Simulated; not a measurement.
The reference is KBr in the rock salt structure (space group Fm-3m, No. 225; a = 6.705 Å). Axes: x, y, z lie along the cube axes.

Method: PBE (plane waves to 420 eV, PAW, no spin-orbit coupling).

Before the change:

Gap character: direct at Γ
Valence-band top at Γ: 0.00, 0.00, 0.00 eV

Now apply this change: tensor shear ε_xy = +1.71 % (engineering shear γ = 0.0342); the atoms relax in the strained cell.

What does the calculation give for the energy relative to the base after the change?

The energy grows by 0.7 meV/atom.

How does this affect the gap character?

The gap character is still direct at Γ.

Predict the new stress.

The stress (xx, yy, zz, yz, xz, xy; compression positive) comes out as (0.00, 0.00, -0.01, 0.00, 0.00, -0.18) GPa.

Estimate the effect on the valence-band top at Γ.

The valence-band top at Γ (three highest levels, from the VBM) changes from 0.00, 0.00, 0.00 eV to 0.00, -0.04, -0.07 eV.

Semilocal Kohn–Sham gaps tend to fall short of experiment. Whether these cells are dynamically stable was not tested. k-point labels follow each cell's own Brillouin zone.

The program is a first-principles code.
